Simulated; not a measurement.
The program is run on ZnInGaO4 (R3m, 7 atoms in the cell), and the run fails. The aim is a self-consistent single point with DFT, PBE, plane waves, PAW files.

Cell that was meant: a = 8.9029 Å, b = 8.9029 Å, c = 8.9029 Å, α = 21.35°, β = 21.35°, γ = 21.35°.

Part of the input:

Input:
```yaml
  pseudopotentials: { paw: { folder: ./paw }, kind: paw }
scf:
  occupations: { method: methfessel_paxton, width: 0.272 eV }
  max_iter: 4
output:
  forces: true
  eigenvalues: true
```

The program printed (abridged):

```
SCF iter   1: F=—  HF=-14972.253615 eV  |F-HF|=—  |Δ(HF+E_count)|=         —  Δρ=9.98e-2  dr2=5.60e0  ethr=3.10e-3  ⟨swp⟩=5.2  Hψ=9798  notcnv=0
all-band conjugate gradients solve this SCF's bands
preconditioner: auto → Resta (q_TF=auto, 2.605 Å⁻¹)
SCF iter   2: F=—  HF=-14970.976173 eV  |F-HF|=—  |Δ(HF+E_count)|=    1.28e0  S|Δr|=    0.00e0  Δρ=3.96e-2  dr2=1.27e0  ethr=3.10e-3  ⟨swp⟩=6.9  Hψ=20038  notcnv=0
SCF iter   3: F=—  HF=-14970.649348 eV  |F-HF|=—  |Δ(HF+E_count)|=   3.27e-1  S|Δr|=    0.00e0  Δρ=1.89e-2  dr2=3.03e-1  ethr=2.05e-3  ⟨swp⟩=6.4  Hψ=17030  notcnv=0
SCF iter   4: F=—  HF=-14970.575346 eV  |F-HF|=—  |Δ(HF+E_count)|=   7.40e-2  S|Δr|=    0.00e0  Δρ=7.73e-3  dr2=3.05e-2  ethr=4.89e-4  ⟨swp⟩=6.5  Hψ=16734  notcnv=0
Error: did not converge after 4 iterations: dr2 = 3.05e-2 (threshold 1.00e-7), under the density mixer `msr1`, which `scf.mixing.algorithm: auto` chose by the deck's other keys (type `scf.mixing.algorithm: msr1` to keep it); raise `scf.max_iter`, which need not help a stalled SCF, or adjust the mixing (`scf.mixing`) or, under a smearing, its width (`scf.occupations.width`, in either direction: another width is another result); this SCF holds its density and magnetisation to the symmetry operations that it keeps, and cannot end on a state that breaks one of them: if the state sought breaks one, re-run with `crystal.symmetry.detect: false`, without `crystal.symmetry.time_reversal: [...]
```

Task: Diagnose the run.

Result: The fault is an iteration limit that is too low. The loop is cut before its threshold is met, so whatever is printed at the end is not self-consistent. To fix it, raise the limit, or leave it to the default. The run ended unconverged after 4 iterations.

The sound input it was made from differs as follows (other fixes are possible):
```diff
-  max_iter: 4
```

With that input, the run converged in 10 iterations: free energy E − TS (on the zero of these files) -14970.5847 eV; Fermi level (on the code's own zero) 9.61 eV; pressure 7.43 GPa; largest force (vector length) 1.985 eV/Å (DFT, PBE, plane waves, PAW files).

On the sound input: the starting cell was generated: these elements placed on a structure prototype, without a prior relaxation; it need not be a known phase or ordering of this composition. Its lattice was rescaled by a random factor within 2.5 % of one. With a pressure of about 7 GPa the cell is away from its equilibrium volume at this level. Forces in this geometry exceed 1 eV/Å. The program's pressure includes its estimate of the finite-basis (Pulay) stress. The run gives no clean gap (levels at the Fermi energy touch, overlap or are partly filled at this smearing), which alone does not show that the compound is a metal.
